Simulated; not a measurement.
## CaTiO3/NaNbO3 cubic perovskite (001) superlattice Ca5Na3Nb4Ti4O24 on CaTiO3, with like interfaces (CaTiO3 and NaNbO3 held in this type, which need not be the stable form; untilted and non-polar, as the cell's symmetry holds it, where a distortion can lie lower)

A (001) superlattice of 4 unit cells of CaTiO3 and 4 of NaNbO3 (both in the cubic perovskite type), in-plane lattice that of CaTiO3; the first cation plane of NaNbO3 is replaced by that of CaTiO3, so both interfaces are alike; the cell holds Ca5O24Ti4Nb4Na3 (CaTiO3 and NaNbO3 held in this type, which need not be the stable form; untilted and non-polar, as the cell's symmetry holds it, where a distortion can lie lower).

These are PBE (plane waves to 420 eV, PAW) values and carry that method's errors. No spin–orbit coupling; the runs are not spin-polarised. Its k-point mesh 10×10×1, Fermi–Dirac width 0.05 eV.

- period = 31.74 Å
- in-plane lattice vector = 3.882 Å
- strain of bulk NaNbO3 held on this lattice, in plane and along the normal = -2.36 %, then +0.90 %
- PBE gap of the superlattice by band count = none: Ca²⁺ in place of Na⁺ in one plane leaves one extra electron per cell (321 in the run, an odd number), which partly fills the conduction bands, so the metallic state comes from this doping and doesn't show that the undoped layers lack a gap
- band offsets = not given, since the middle of a layer isn't like its bulk (the averaged potential bends, or planes rumple or pair)

```
CELL_PARAMETERS angstrom
      3.88221     0.00000     0.00000
      0.00000     3.88221     0.00000
      0.00000     0.00000    31.73804
ATOMIC_POSITIONS crystal
  Ca 0.00000 0.00000 0.00310
  O  0.50000 0.50000 0.99958
  Ti 0.50000 0.50000 0.06059
  O  0.50000 0.00000 0.06046
  O  0.00000 0.50000 0.06046
  Ca 0.00000 0.00000 0.12332
  O  0.50000 0.50000 0.12198
  Ti 0.50000 0.50000 0.18317
  O  0.50000 0.00000 0.18309
  O  0.00000 0.50000 0.18309
  Ca 0.00000 0.00000 0.24439
  O  0.50000 0.50000 0.24439
  Ti 0.50000 0.50000 0.30561
  O  0.50000 0.00000 0.30570
  O  0.00000 0.50000 0.30570
  Ca 0.00000 0.00000 0.36546
  O  0.50000 0.50000 0.36681
  Ti 0.50000 0.50000 0.42819
  O  0.50000 0.00000 0.42833
  O  0.00000 0.50000 0.42833
  Ca 0.00000 0.00000 0.48568
  O  0.50000 0.50000 0.48920
  Nb 0.50000 0.50000 0.55486
  O  0.50000 0.00000 0.54858
  O  0.00000 0.50000 0.54858
  Na 0.00000 0.00000 0.62282
  O  0.50000 0.50000 0.61544
  Nb 0.50000 0.50000 0.68181
  O  0.50000 0.00000 0.67975
  O  0.00000 0.50000 0.67975
  Na 0.00000 0.00000 0.74439
  O  0.50000 0.50000 0.74439
  Nb 0.50000 0.50000 0.80698
  O  0.50000 0.00000 0.80903
  O  0.00000 0.50000 0.80903
  Na 0.00000 0.00000 0.86597
  O  0.50000 0.50000 0.87334
  Nb 0.50000 0.50000 0.93393
  O  0.50000 0.00000 0.94020
  O  0.00000 0.50000 0.94020
```
